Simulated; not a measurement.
Start of a relaxation of fluorite-type CoSi2 (0 0 1) on Si0.5Ge0.5, ordered in pairs of (001) planes (0 0 1), Ga on 1 of 2 substrate sites at each interface (film strained to the substrate, faces as cut), prepared with a machine-learned potential:

```yaml
crystal:
  lattice:
    - [7.92656, 0.00000, -0.01796]
    - [0.00000, 3.95784, -0.01090]
    - [2.91157, 0.25592, 25.26029]
  atoms:
    - { symbol: Ga, position: [0.49517, 0.96234, 0.01728] }
    - { symbol: Ge, position: [0.99503, 0.96679, 0.01789] }
    - { symbol: Ge, position: [0.46893, 0.46042, 0.07968] }
    - { symbol: Ge, position: [0.97053, 0.46682, 0.07938] }
    - { symbol: Ge, position: [0.41194, 0.96901, 0.24252] }
    - { symbol: Ge, position: [0.91089, 0.96951, 0.24275] }
    - { symbol: Ge, position: [0.39382, 0.46681, 0.30123] }
    - { symbol: Ge, position: [0.88982, 0.46747, 0.30135] }
    - { symbol: Ge, position: [0.33279, 0.96254, 0.46609] }
    - { symbol: Ge, position: [0.83886, 0.96087, 0.46620] }
    - { symbol: Ga, position: [0.32511, 0.45902, 0.52546] }
    - { symbol: Ge, position: [0.85405, 0.45717, 0.52310] }
    - { symbol: Si, position: [0.70085, 0.47157, 0.13429] }
    - { symbol: Si, position: [0.19909, 0.47131, 0.13501] }
    - { symbol: Si, position: [0.18121, 0.96951, 0.18689] }
    - { symbol: Si, position: [0.68229, 0.96989, 0.18627] }
    - { symbol: Si, position: [0.62134, 0.46691, 0.35862] }
    - { symbol: Si, position: [0.12256, 0.46740, 0.35679] }
    - { symbol: Si, position: [0.10594, 0.96526, 0.40871] }
    - { symbol: Si, position: [0.60491, 0.96476, 0.41076] }
    - { symbol: Co, position: [0.83701, 0.94164, 0.76648] }
    - { symbol: Co, position: [0.33744, 0.94418, 0.76522] }
    - { symbol: Co, position: [0.12684, 0.44932, 0.66392] }
    - { symbol: Co, position: [0.63378, 0.44880, 0.66446] }
    - { symbol: Co, position: [0.76816, 0.94487, 0.96338] }
    - { symbol: Co, position: [0.26089, 0.94410, 0.96337] }
    - { symbol: Co, position: [0.05048, 0.44162, 0.86454] }
    - { symbol: Co, position: [0.54909, 0.43773, 0.86491] }
    - { symbol: Si, position: [0.60123, 0.94624, 0.71665] }
    - { symbol: Si, position: [0.09928, 0.94569, 0.71640] }
    - { symbol: Si, position: [0.84480, 0.44502, 0.71892] }
    - { symbol: Si, position: [0.34539, 0.44622, 0.71706] }
    - { symbol: Si, position: [0.89268, 0.45167, 0.61535] }
    - { symbol: Si, position: [0.39265, 0.44972, 0.61730] }
    - { symbol: Si, position: [0.59050, 0.94962, 0.61766] }
    - { symbol: Si, position: [0.09114, 0.95118, 0.61739] }
    - { symbol: Si, position: [0.53040, 0.93430, 0.91827] }
    - { symbol: Si, position: [0.03121, 0.93683, 0.91688] }
    - { symbol: Si, position: [0.77848, 0.44447, 0.92266] }
    - { symbol: Si, position: [0.28005, 0.44431, 0.92267] }
    - { symbol: Si, position: [0.81542, 0.44109, 0.81824] }
    - { symbol: Si, position: [0.31627, 0.44186, 0.81784] }
    - { symbol: Si, position: [0.56432, 0.94082, 0.81708] }
    - { symbol: Si, position: [0.06598, 0.94306, 0.81674] }
```

Computed with PBE (plane waves to 420 eV, PAW). Spin–orbit coupling is left out; the runs are not spin-polarised. Its k-point mesh 4×7×1, Fermi–Dirac width 0.05 eV.

Held fixed: cell quantities a, b, gamma; free forces relaxed under 0.04 eV/Å.

Q: What does it relax into, and how much energy is released?

A: The energy falls by 1.854 eV, and the end has space group P1.

```yaml
crystal:
  lattice:
    - [7.92585, -0.00052, -0.10793]
    - [-0.00019, 3.95770, -0.03442]
    - [2.62444, 0.10549, 25.20199]
  atoms:
    - { symbol: Ga, position: [0.55611, 0.93504, 0.02068] }
    - { symbol: Ge, position: [0.01959, 0.95144, 0.01805] }
    - { symbol: Ge, position: [0.48782, 0.43721, 0.07771] }
    - { symbol: Ge, position: [0.99551, 0.44838, 0.07721] }
    - { symbol: Ge, position: [0.45021, 0.94866, 0.24176] }
    - { symbol: Ge, position: [0.94459, 0.94500, 0.24173] }
    - { symbol: Ge, position: [0.43392, 0.44994, 0.30053] }
    - { symbol: Ge, position: [0.92733, 0.44704, 0.30002] }
    - { symbol: Ge, position: [0.37794, 0.95324, 0.46394] }
    - { symbol: Ge, position: [0.88973, 0.95230, 0.46533] }
    - { symbol: Ga, position: [0.27872, 0.45519, 0.52049] }
    - { symbol: Ge, position: [0.95461, 0.45371, 0.51980] }
    - { symbol: Si, position: [0.72647, 0.44131, 0.13226] }
    - { symbol: Si, position: [0.22656, 0.44673, 0.13423] }
    - { symbol: Si, position: [0.21273, 0.94723, 0.18734] }
    - { symbol: Si, position: [0.71397, 0.94322, 0.18529] }
    - { symbol: Si, position: [0.66505, 0.45007, 0.35779] }
    - { symbol: Si, position: [0.16430, 0.44972, 0.35336] }
    - { symbol: Si, position: [0.15084, 0.95136, 0.40559] }
    - { symbol: Si, position: [0.64885, 0.95152, 0.41170] }
    - { symbol: Co, position: [0.78989, 0.95073, 0.77033] }
    - { symbol: Co, position: [0.29527, 0.96947, 0.76961] }
    - { symbol: Co, position: [0.07094, 0.46007, 0.66808] }
    - { symbol: Co, position: [0.57568, 0.46260, 0.66306] }
    - { symbol: Co, position: [0.79479, 0.86107, 0.95699] }
    - { symbol: Co, position: [0.28521, 0.05274, 0.96106] }
    - { symbol: Co, position: [0.00672, 0.53738, 0.87318] }
    - { symbol: Co, position: [0.50356, 0.37648, 0.87286] }
    - { symbol: Si, position: [0.55907, 0.96331, 0.71709] }
    - { symbol: Si, position: [0.05662, 0.96145, 0.71912] }
    - { symbol: Si, position: [0.80506, 0.45064, 0.71828] }
    - { symbol: Si, position: [0.31006, 0.46532, 0.71781] }
    - { symbol: Si, position: [0.84367, 0.46495, 0.61310] }
    - { symbol: Si, position: [0.33310, 0.46155, 0.61410] }
    - { symbol: Si, position: [0.58806, 0.96100, 0.61735] }
    - { symbol: Si, position: [0.08607, 0.95924, 0.61935] }
    - { symbol: Si, position: [0.53825, 0.87657, 0.92065] }
    - { symbol: Si, position: [0.04283, 0.04098, 0.91898] }
    - { symbol: Si, position: [0.74890, 0.36571, 0.91946] }
    - { symbol: Si, position: [0.25112, 0.54705, 0.92106] }
    - { symbol: Si, position: [0.77282, 0.45230, 0.81986] }
    - { symbol: Si, position: [0.27126, 0.47287, 0.81966] }
    - { symbol: Si, position: [0.52659, 0.89680, 0.81938] }
    - { symbol: Si, position: [0.02824, 0.01111, 0.81848] }
```
